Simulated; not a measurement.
The reference is SiC in the zinc blende structure (space group F-43m, No. 216; a = 4.3563 Å). Axes: x, y, z lie along the cube axes.

All numbers come from r2SCAN (PAW; 500 eV plane waves; scalar-relativistic without spin-orbit coupling).

Base values:

| Item | Result |
|---|---|
| Band gap | 1.71 eV |

The change: a free-standing slab of 1 layer (2 atoms, 2 a layer) is cut normal to [110], with 15 Å of vacuum and the in-plane cell held at bulk. The atoms are relaxed, without spin polarisation (no magnetic state was tried). So thin a layer consists of separate zigzag Si–C chains, in which each atom has two neighbours instead of four.

Question: How does this affect the band gap?

Answer: The band gap drops by 1.55 eV, from 1.71 eV to 0.16 eV.

Question: Predict the new gap character.

Answer: The gap character is direct at U.

No phonon test of stability was made. The zero or small gap of SiC can change with the level of theory. Labels are those of the standard path for the cell's own space group.
